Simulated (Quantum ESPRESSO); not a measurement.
Troubleshooting Quantum ESPRESSO: a failed run on a sheet of CdI2 (3 atoms in the cell). The aim is a self-consistent single point with DFT, PBE, plane waves, GBRV 1.5 ultrasoft (PBE) pseudopotentials.

Input as run:

```fortran
&CONTROL
    calculation = 'scf'
    outdir = './out'
    pseudo_dir = './'
    tprnfor = .true.
    tstress = .true.
/
&SYSTEM
    ibrav = 0
    nat = 3
    ntyp = 2
    ecutwfc = 40
    ecutrho = 200
    occupations = 'smearing'
    smearing = 'marzari-vanderbilt'
    degauss = 0.019992
/
&ELECTRONS
    conv_thr = 1.0d-9
    mixing_beta = 0.4
/
ATOMIC_SPECIES
Cd   112.4140  cd_pbe_v1.uspp.F.UPF
I    126.9045  i_pbe_v1.uspp.F.UPF
ATOMIC_POSITIONS {angstrom}
Cd    0.0000000000    0.0000000000    8.7236780000
I     0.0000000000    2.4007193737   10.4473546413
I     2.0790839650    1.2003596869    7.0000013587
K_POINTS {automatic}
6 6 1  0 0 0
```

Log, with long lists cut:

```
 %%%%%%%%%%%%%%%%%%%%%%%%%%%%%%%%%%%%%%%%%%%%%%%%%%%%%%%%%%%%%%%%%%%%%%%%%%%%%%
     Error in routine cell_base_init (1):
     ibrav=0: must read cell parameters
 %%%%%%%%%%%%%%%%%%%%%%%%%%%%%%%%%%%%%%%%%%%%%%%%%%%%%%%%%%%%%%%%%%%%%%%%%%%%%%

     stopping ...
```

Read the log: what does the program object to, and what is the fix?

The fault is no cell vectors for a free lattice. A free lattice needs its vectors. To fix it, add the cell. The program stopped before any SCF iteration.

An input that runs soundly differs in these lines (not the only fix; some lines may just follow from the change or write a value another way):
```diff
+CELL_PARAMETERS {angstrom}
+   4.1581679300     0.0000000000     0.0000000000
+  -2.0790839650     3.6010790606     0.0000000000
+   0.0000000000     0.0000000000    17.4473560000
```

With that input, the run converged in 11 iterations: free energy E − TS -3349.0219 eV; top of the valence band (on the code's own zero) -1.92 eV; gap on the k-point mesh 2.43 eV; pressure averaged over the cell with its vacuum 1.14 GPa; largest force (vector length) 0.389 eV/Å (DFT, PBE, plane waves, GBRV 1.5 ultrasoft (PBE) pseudopotentials).

On the sound input: the starting cell was generated: these elements placed on a structure prototype, without a prior relaxation; it need not be a known phase or ordering of this composition. Its lattice was rescaled in the plane by a random factor within 2.5 % of one. Spin-orbit coupling is off.
